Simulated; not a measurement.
Electronic density of states of amorphous hafnia (Hf$_{27}$O$_{54}$), density 8.31 g/cm³, on a 2×2×2 Γ-centred mesh with a Gaussian width of 0.1 eV; energies count from the Fermi level, whose place inside the gap is arbitrary. Cell and mesh are small, so fine structure isn't converged. All values below come from PBE, scalar-relativistic without spin-orbit coupling (plane waves to 420 eV, PAW). Sampling: a 2×2×2 Γ-centred mesh; Fermi-Dirac width 0.02 eV; no spin polarisation. At PBE the levels at both edges of the gap are localised (band-tail or defect states), and the nearest spread-out levels lie 4.3 eV apart at the zone centre.

Preparation: random packing, a CHGNet melt and quench, and a DFT relaxation. O atoms were pushed apart under 1.9 Å during the dynamics, to hinder bonds among them. The hot cell started wider than the set density and was brought back towards it in steps. It is the lowest in DFT energy of 4 quenches. It is a model cell: composition and starting density were chosen by hand, and all elements were melted together. No dispersion term was used. Its density started from a set value of 8.29 and ended at 8.31 g/cm³. The quench (nominally 240 K/ps over its main leg) was far faster than any real one, so the model tends to hold more defects than a real film. A cell of this size samples the disorder only roughly. The volume was free in the relaxation, at fixed shape. Stress components on the final sampling reach 2.1 GPa.

```csv
E - EF (eV),states/(eV atom)
-12.00,5.25
-11.90,2.12
-11.80,0.64
-11.70,0.83
-11.60,0.45
-11.50,0.06
-11.40,0.00
-11.30,0.00
-11.20,0.00
-11.10,0.00
-11.00,0.00
-10.90,0.00
-10.80,0.00
-10.70,0.00
-10.60,0.00
-10.50,0.00
-10.40,0.00
-10.30,0.00
-10.20,0.00
-10.10,0.00
-10.00,0.00
-9.90,0.00
-9.80,0.00
-9.70,0.00
-9.60,0.00
-9.50,0.00
-9.40,0.00
-9.30,0.00
-9.20,0.00
-9.10,0.00
-9.00,0.00
-8.90,0.00
-8.80,0.00
-8.70,0.00
-8.60,0.00
-8.50,0.00
-8.40,0.00
-8.30,0.00
-8.20,0.00
-8.10,0.00
-8.00,0.00
-7.90,0.00
-7.80,0.00
-7.70,0.00
-7.60,0.00
-7.50,0.00
-7.40,0.00
-7.30,0.00
-7.20,0.00
-7.10,0.00
-7.00,0.04
-6.90,0.21
-6.80,0.37
-6.70,0.45
-6.60,0.54
-6.50,0.58
-6.40,0.60
-6.30,0.67
-6.20,0.70
-6.10,0.73
-6.00,0.78
-5.90,0.79
-5.80,0.85
-5.70,0.88
-5.60,0.83
-5.50,0.86
-5.40,0.94
-5.30,0.89
-5.20,0.83
-5.10,0.78
-5.00,0.80
-4.90,0.86
-4.80,0.85
-4.70,0.80
-4.60,0.81
-4.50,0.82
-4.40,0.85
-4.30,0.91
-4.20,0.90
-4.10,0.87
-4.00,0.86
-3.90,0.87
-3.80,0.87
-3.70,0.88
-3.60,0.90
-3.50,0.90
-3.40,0.95
-3.30,0.98
-3.20,0.99
-3.10,1.01
-3.00,1.04
-2.90,1.06
-2.80,1.02
-2.70,0.97
-2.60,0.93
-2.50,0.84
-2.40,0.80
-2.30,0.69
-2.20,0.53
-2.10,0.35
-2.00,0.28
-1.90,0.29
-1.80,0.17
-1.70,0.03
-1.60,0.00
-1.50,0.00
-1.40,0.00
-1.30,0.00
-1.20,0.00
-1.10,0.00
-1.00,0.00
-0.90,0.00
-0.80,0.00
-0.70,0.00
-0.60,0.00
-0.50,0.00
-0.40,0.00
-0.30,0.00
-0.20,0.00
-0.10,0.00
0.00,0.00
0.10,0.00
0.20,0.00
0.30,0.00
0.40,0.00
0.50,0.00
0.60,0.00
0.70,0.00
0.80,0.00
0.90,0.00
1.00,0.00
1.10,0.00
1.20,0.00
1.30,0.00
1.40,0.00
1.50,0.00
1.60,0.00
1.70,0.01
1.80,0.06
1.90,0.11
2.00,0.11
2.10,0.23
2.20,0.30
2.30,0.34
2.40,0.37
2.50,0.40
2.60,0.44
2.70,0.50
2.80,0.55
2.90,0.58
3.00,0.61
3.10,0.64
3.20,0.69
3.30,0.72
3.40,0.73
3.50,0.72
3.60,0.73
3.70,0.74
3.80,0.76
3.90,0.72
4.00,0.70
4.10,0.76
4.20,0.79
4.30,0.79
4.40,0.80
4.50,0.77
4.60,0.74
4.70,0.76
```

The gap between localised states on this mesh is 3.62 eV; the broadening fills part of it in the curve.
